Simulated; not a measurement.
Start of a relaxation of (Hf,La)(O,F)O alloy cell HfLa3F3O5 (polar orthorhombic (Pca2_1) start), prepared with a machine-learned potential:

```xyz
48
Lattice="5.6344 5.6543 5.5582 -5.7665 5.8185 -5.5852 -5.8499 5.7932 5.6450" Properties=species:S:1:pos:R:3 pbc="T T T"
La    -5.8259     7.3117     1.2320
La    -0.0123     1.4986     1.1419
Hf     0.0546     7.7125     1.1783
La     0.0872     7.2299     6.7074
Hf    -0.0958     9.5416     3.9396
La    -6.0093    15.9079     3.7955
La    -5.8076     9.9033     4.1126
La    -5.6829    10.0384    -1.5827
La    -3.0652     7.2980     3.8467
La    -2.8923     7.4705    -1.6352
La     2.9178     7.0585     3.9830
Hf    -3.0673    13.3674     4.0425
La    -2.9222    10.0374     1.1049
Hf    -2.7676     9.6896     6.7931
La    -8.5473    10.0081     1.2625
La    -2.8919     4.1418     1.2333
O     -4.4193     5.7931     2.4266
F     -3.8932     6.1228    -3.3209
F      0.9828     6.2979     2.5613
F     -3.9474    11.7156     2.8631
F     -2.8002    11.5781     5.2260
O      4.3360     5.6559     5.2935
F     -2.3841     5.3409    -0.7679
F     -1.5247     5.8780     5.3645
F     -4.2959     5.6609     5.3197
F     -5.2316     5.6842    -0.6846
O      1.3678     5.6527     5.4512
F     -5.7866    11.7119     5.8132
F     -1.0239    11.0279     2.6670
O     -1.9043    11.2313     7.8293
F     -6.9058    11.4972     2.5445
F     -1.5657     5.5263     2.6468
O     -1.2845     8.3618     2.6473
O     -7.3433    14.3385     2.4009
O     -7.2702     8.6183     2.6317
O     -7.3304     8.3107    -2.9024
O     -4.1884     8.7542     5.4878
O     -4.3235     8.5538    -0.2428
O      1.2635     8.6415     5.1705
O     -4.3651    14.1185     5.4829
O     -1.4429     8.9410     5.3308
O     -1.2961     8.5077    -0.0977
O     -1.3482     2.8640    -0.1446
O     -7.3297     8.6548    -0.3076
O     -4.3582     8.7633     2.5840
O      1.6233     3.2889     2.4789
O      1.1863     8.9527     2.4406
O      1.3888     8.5152     8.3474
```

Method: PBE (plane waves to 420 eV, PAW). Scalar-relativistic, without spin–orbit coupling. Its k-point mesh 3×3×3, Fermi–Dirac width 0.01 eV.

Held fixed: nothing of the cell; free forces relaxed under 0.03 eV/Å.

What does it relax into, and how much energy is released?

The energy falls by 0.138 eV, and the end has space group P1.

```xyz
48
Lattice="5.6284 5.6833 5.5204 -5.7186 5.8593 -5.6004 -5.8523 5.7810 5.6580" Properties=species:S:1:pos:R:3 pbc="T T T"
La    -5.8295     7.3188     1.2212
La    -0.0004     1.5162     1.1263
Hf     0.1093     7.7662     1.1190
La     0.0790     7.2305     6.6774
Hf    -0.1049     9.5714     3.9078
La    -5.9501    15.9515     3.7860
La    -5.7985     9.9123     4.0916
La    -5.6506    10.0766    -1.5985
La    -3.0440     7.3218     3.8318
La    -2.8485     7.4879    -1.6594
La     2.9034     7.0905     3.9430
Hf    -3.0153    13.4450     3.9819
La    -2.8797    10.0602     1.0744
Hf    -2.7616     9.6525     6.8432
La    -8.5351    10.0403     1.2559
La    -2.9061     4.1384     1.2370
O     -4.4413     5.8179     2.4589
F     -3.9091     6.1168    -3.2861
F      0.9717     6.3078     2.5043
F     -3.9403    11.7831     2.8204
F     -2.6488    11.7319     5.1276
O      4.3261     5.6889     5.2579
F     -2.2998     5.4271    -0.6879
F     -1.5310     5.8544     5.3655
F     -4.2947     5.7068     5.3379
F     -5.1657     5.6535    -0.6408
O      1.3716     5.6477     5.4311
F     -5.6343    11.7820     5.7116
F     -1.0126    11.0945     2.6593
O     -1.9124    11.2174     7.8349
F     -6.8895    11.5202     2.5256
F     -1.5681     5.5585     2.6003
O     -1.2725     8.3962     2.5971
O     -7.3028    14.3483     2.3859
O     -7.2492     8.6198     2.6248
O     -7.2819     8.3986    -2.9309
O     -4.2089     8.7301     5.4844
O     -4.2993     8.5842    -0.2657
O      1.2587     8.6257     5.1360
O     -4.3480    14.2510     5.4129
O     -1.4489     8.9290     5.3100
O     -1.2821     8.5660    -0.1438
O     -1.3469     2.8777    -0.1621
O     -7.2943     8.7557    -0.3185
O     -4.3543     8.7835     2.5714
O      1.6206     3.2504     2.4957
O      1.2075     8.9860     2.3981
O      1.3755     8.5405     8.2781
```
